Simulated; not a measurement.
**Smallest direct gap on the k points sampled of TiO2 (P4₂/mnm, No. 136, rutile, run in a doubled cell of 12 atoms; start mp-1041565) at several levels of theory**

No measured value is used here.

| level (code) | value (eV) | cell (Å³/atom) |
|---|---|---|
| LDA | 1.86 | 10.06 |
| PBEsol | 1.87 | 10.33 |
| r²SCAN | 2.22 | 10.40 |
| r²SCAN+rVV10 | 2.22 | 10.34 |
| dielectric-dependent PBEsol hybrid | ? | 10.33 |
| HSE06 | ? | 10.33 |
| PBE0 | 4.16 | 10.33 |

**Question.** What belongs in the gaps?

**Answer.** 
- dielectric-dependent PBEsol hybrid, value (eV): 2.97
- HSE06, value (eV): 3.40

Computed values are for a static lattice.  The dielectric-dependent PBEsol hybrid took an exact-exchange fraction of 0.127 (1/ε∞ as computed). Values are at the level's own relaxed cell; dielectric-dependent PBEsol hybrid at the PBEsol cell; HSE06 at the PBEsol cell; PBE0 at the PBEsol cell. Cutoffs and k meshes differ between the levels. The program's density-functional and Hartree–Fock values are scalar-relativistic unless marked +SOC, with PAW data made under PBE.

A start named mp-… is a Materials Project structure, which need not be a measured phase.
